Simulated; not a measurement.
Consider the energy of one form of Zr over another. The value is E(A) − E(B), in meV per atom.

A: Zr (bcc, Im-3m), 1 atom in the cell, k-point mesh 24×24×24 on the run's own vectors.
Space group Im-3m (No. 229); a = b = c = 3.578 Å, α = β = γ = 90.00°

```json
[
 {"atom": "Zr", "site": "2a", "symmetry": "m-3m", "x": "0.0000", "y": "0.0000", "z": "0.0000"}
]
```
(The calculation used a cell of 1 atom; values per cell refer to that cell.)

B: Zr (hcp, P6₃/mmc), 2 atoms in the cell, k-point mesh 24×24×12 on the run's own vectors.
```cif
data_Zr2
_chemical_formula_sum 'Zr2'
_space_group_name_H-M_alt 'P63/mmc'
_space_group_IT_number 194
_space_group_name_Hall '-P 6c 2c'
_cell_length_a 3.23061
_cell_length_b 3.23061
_cell_length_c 5.17782
_cell_angle_alpha 90.000
_cell_angle_beta 90.000
_cell_angle_gamma 120.000
loop_
_atom_site_label
_atom_site_type_symbol
_atom_site_symmetry_multiplicity
_atom_site_Wyckoff_symbol
_atom_site_fract_x
_atom_site_fract_y
_atom_site_fract_z
_atom_site_occupancy
Zr1 Zr 2 c 0.33333 0.66667 0.25000 1
```

All numbers come from an electronic-structure code, plane waves with PAW, the program's default PAW set, cutoff 500 eV. The structures are at rest with PBE; other levels are single points on them. Neutral cells; Fermi-Dirac smearing of at most 0.10 eV in the solids, energies taken to zero width. The lattices are those relaxed with PBE, so at other levels the solids can be strained. A dispersion term (D3(BJ), or D4 for r2SCAN) was computed beside these levels and is taken off wherever the name lacks it. No zero-point or thermal terms. No phonons were computed, so the higher form may be unstable once its symmetry is let go.

Problem. What is the computed value (r2SCAN)?

Solution. 118 meV/atom for A less B, so Zr (hcp, P6₃/mmc) (B) lies lower.
